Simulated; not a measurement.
This concerns the formation energy of SiN2 (Pa-3) from the elements. Reaction: Si (diamond) + N2 (gas) → SiN2 (Pa-3). The sign is products less reactants. The value is per atom of the solid.

SiN2 (Pa-3), 12 atoms in the cell; this is a structure built by hand that this text hasn't matched to a measured one, k-point mesh 8×8×8 on the run's own vectors.
```yaml
crystal:
  lattice:
    - [4.47043, 0.00000, 0.00000]
    - [0.00000, 4.47043, 0.00000]
    - [0.00000, 0.00000, 4.47043]
  atoms:
    - { symbol: Si, position: [0.00000, 0.50000, 0.50000] }
    - { symbol: Si, position: [0.50000, 0.00000, 0.50000] }
    - { symbol: Si, position: [0.00000, 0.00000, 0.00000] }
    - { symbol: Si, position: [0.50000, 0.50000, 0.00000] }
    - { symbol: N, position: [0.59500, 0.90500, 0.09500] }
    - { symbol: N, position: [0.09500, 0.59500, 0.90500] }
    - { symbol: N, position: [0.59500, 0.59500, 0.59500] }
    - { symbol: N, position: [0.40500, 0.40500, 0.40500] }
    - { symbol: N, position: [0.90500, 0.09500, 0.59500] }
    - { symbol: N, position: [0.90500, 0.40500, 0.09500] }
    - { symbol: N, position: [0.09500, 0.90500, 0.40500] }
    - { symbol: N, position: [0.40500, 0.09500, 0.90500] }
```

Si (diamond, Fd-3m), 2 atoms in the cell, k-point mesh 10×10×10 on the run's own vectors. Conventional cell: a = 5.470 Å, b = 5.470 Å, c = 5.470 Å, α = 90.00°, β = 90.00°, γ = 90.00°.

An isolated N2 molecule (singlet) in a box of 11 × 11 × 13 Å.

All numbers come from an electronic-structure code, plane waves with PAW, its PAW set soft_1, cutoff 420 eV, 500 eV for r2SCAN. The structures are at rest with PBE; other levels are single points on them. HSE06 runs on coarser k-point meshes, mended by the PBE difference between the two meshes. Neutral cells; Fermi-Dirac smearing of at most 0.05 eV in the solids, energies taken to zero width. The lattices are those relaxed with PBE, so at other levels the solids can be strained, which adds to the spread. A dispersion term (D3(BJ), or D4 for r2SCAN) was computed beside these levels and is taken off wherever the name lacks it. Space groups of crystals are read within 0.01 Å. Nuclei at rest; no vibrational terms. Cells are local rest points, mostly with their start's symmetry.

**Question.** What is the computed value (r2SCAN)?

**Answer.** -0.62 eV/atom, for Si (diamond) + N2 (gas) → SiN2 (Pa-3).

**Question.** What do the other levels give, and how wide is the spread?

**Answer.** 
| Level | value (eV/atom) | less r2SCAN |
|---|---|---|
| HSE06 | -0.56 | 0.06 |

The levels shown span 0.06 eV/atom, from r2SCAN (-0.62) to HSE06 (-0.56).
